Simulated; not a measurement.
A self-consistent single point of MgAl (P-6m2, 2 atoms in the cell) with the unnamed code

Computed with LDA (PW92), PAW files made with PBE (plane waves; the unnamed code).

This input was run:

Unnamed-code input:
```yaml
# MgAl
crystal:
  lattice:
    - [2.99384000, 0.00000000, 0.00000000]
    - [-1.49692000, 2.59274100, 0.00000000]
    - [0.00000000, 0.00000000, 4.85148000]
  atoms:
    - { symbol: Mg, position: [0.00000000, 0.00000000, 0.50000000] }
    - { symbol: Al, position: [0.33333300, 0.66666700, 0.00000000] }
kpoints:
  mp_grid:
    grid: [10, 10, 6]
hamiltonian:
  xc: lda
  pseudopotentials:
    paw: { folder: ./paw }
    kind: paw
scf:
  occupations:
    method: gaussian
    width: 0.1 eV
output:
  forces: true
  eigenvalues: true
  stress: true
```

Output (repeated stretches shortened):

```
WARN the atoms were moved onto the symmetric positions of the space group found under crystal.symmetry.tolerance 1.0e-5 (fractional …
WARN basis.ecutwfc = 420 eV, the default
WARN dft: RAYON_NUM_THREADS=1 ignored (pool sized by the plan → 1); use --threads N
Pseudopotentials: kind: paw
Pseudopotential: Mg, paw, valence charge 10
Pseudopotential: Al, paw, valence charge 3
Crystal: 2 atoms, lattice volume = 37.658 Å³
Basis set: ecut = 420 eV, 713 PW (Γ)
Bands: 11, of which v1, the nominal top of the filled ones, is band 7 counted from 1 (6 counted from 0)
Symmetry: 12 space group operations
Space group: P-6m2 (ITA 187), of the structure as read, at distance tolerance 3.4e-5 Å
k-points: 56 of 600 (time reversal used)
PAW frozen core: Mg, regenerated for the run's functional, and the local potential with it
PAW frozen core: Al, regenerated for the run's functional, and the local potential with it
Initial density: superposition of atomic densities (chi_scale 0.1, normalization cell, long waves kept (reshape's long-wave potential 0.00 eV rms))
Initial wavefunctions: pseudopotential atomic-orbital guess
Eigensolver: davidson
Functional: x = slater, c = lda
SCF iter   1: F=—  HF=-2414.463367 eV  |F-HF|=—  |Δ(HF+E_count)|=         —  Δρ=1.65e-2  dr2=1.50e-1  ethr=3.10e-3  ⟨swp⟩=5.1  Hψ=3959  notcnv=0
all-band conjugate gradients solve this SCF's bands
preconditioner: auto → none
SCF iter   2: F=—  HF=-2414.409328 eV  |F-HF|=—  |Δ(HF+E_count)|=   5.40e-2  Δρ=7.65e-3  dr2=3.34e-2  ethr=1.16e-3  ⟨swp⟩=2.1  Hψ=1271  notcnv=0  defer=21
SCF iter   3: F=—  HF=-2414.398373 eV  |F-HF|=—  |Δ(HF+E_count)|=   1.10e-2  Δρ=3.41e-3  dr2=8.67e-3  ethr=2.57e-4  ⟨swp⟩=2.0  Hψ=892  notcnv=0  defer=21
SCF iter   4: F=—  HF=-2414.394996 eV  |F-HF|=—  |Δ(HF+E_count)|=   3.38e-3  Δρ=2.42e-4  dr2=1.88e-5  ethr=6.67e-5  ⟨swp⟩=1.7  Hψ=669  notcnv=0  defer=21
SCF iter   5: F=—  HF=-2414.394985 eV  |F-HF|=—  |Δ(HF+E_count)|=   1.10e-5  Δρ=5.16e-5  dr2=4.10e-7  ethr=1.45e-7  ⟨swp⟩=2.0  Hψ=987  notcnv=0  defer=21
SCF iter   6: F=—  HF=-2414.394985 eV  |F-HF|=—  |Δ(HF+E_count)|=   3.65e-7  Δρ=2.32e-5  dr2=1.09e-7  ethr=7.69e-10  ⟨swp⟩=8.0  Hψ=3358  notcnv=0
SCF iter   7: F=-2414.394985 eV  HF=-2414.394985 eV  |F-HF|=1.75e-8  |Δ(HF+E_count)|=   8.33e-8  Δρ=7.79e-6  dr2=1.01e-8  ethr=7.69e-10  ⟨swp⟩=4.1  Hψ=1845  notcnv=0
SCF 1 converged in 7 iterations: F = -2414.394985 eV  dr2 = 1.01e-8
SCF converged after 7 iterations
Free energy (F): -2414.394985 eV
Harris-Foulkes:  -2414.394985 eV  (|F-HF|=1.75e-8)
Internal energy: -2414.391257 eV  (E = F + TS)
E sigma→0 (E₀):  -2414.393121 eV
Entropy (-TS):   -0.003728 eV (-1.864 meV/atom)
Fermi energy:    6.691374 eV
--- Per-component energies (eV) ---
  E_band       = -336.335557
  E_kinetic    = 91.860017
  E_local      = -1856.872072  (includes V_loc(G=0)·N_el)
  E_nonlocal   = 206.692728
  E_hartree    = 666.368069
  E_xc         = -63.215375
  E_vxc        = -63.038359  (∫ρ·V_xc dr)
  E_paw        = -724.869304  (= ΣΔE_a)
  E_vpaw       = -47.709361  (= ΣTr[D̂ρ^β])
  E_aug_tail   = -0.000165  (compensation charges beyond the density's cutoff)
  E_ewald      = -734.561351
  E_core_change = 0.206196  (= ΣΔE_core)
  E_smearing   = -0.003728  (= −TS)
  E_closure    = -0.000000  (closes the sum)
  Σ components = -2414.394985   (vs F -2414.394985, Δ=0.00e0)
--- Forces (eV/Å), atoms counted from 1 ---
  atom   1  Mg     0.00000000     0.00000000     0.00000000
  atom   2  Al    -0.00000000     0.00000000     0.00000000
  max |Σ_I F_I| component: 3.70e-17 eV/Å
--- Stress (GPa, compression-positive) ---
       -0.531635      -0.000000       0.000000
        0.000000      -0.531635       0.000000
        0.000000       0.000000      -1.754255
  P = ⅓ Tr σ = -0.9392 GPa (-9.392 kbar)
  The stress holds the Pulay correction. Without it, at fixed plane waves, as pw.x and ABINIT print it: P = -0.9519 GPa
--- Band table (eV; the first three rows and the last of 56) ---
  k-point 0: bands = ["-68.4274", "-35.8497", "-35.8331", "-35.8331", "-2.4536", "3.7473", "4.3355", "16.9490", "16.9490", "17.9052", "17.9052"]
  k-point 1: bands = ["-68.4274", "-35.8498", "-35.8331", "-35.8331", "-2.3019", "2.2130", "6.1956", "17.0649", "17.0649", "17.1860", "17.9822"]
  k-point 2: bands = ["-68.4274", "-35.8498", "-35.8331", "-35.8331", "-1.8916", "0.8129", "8.6121", "14.2512", "17.3584", "17.3584", "18.1901"]
  k-point 55: bands = ["-68.4217", "-35.8732", "-35.8635", "-35.8422", "4.1861", "5.6466", "6.1704", "6.3852", "7.5936", "9.0177", "16.3590"]
```

The run converged in 7 iterations.

The starting cell comes from a database of computed structures (which also holds hypothetical and non-ambient phases and stackings), without a prior relaxation at this level. The unnamed code's pressure includes its estimate of the finite-basis (Pulay) stress.
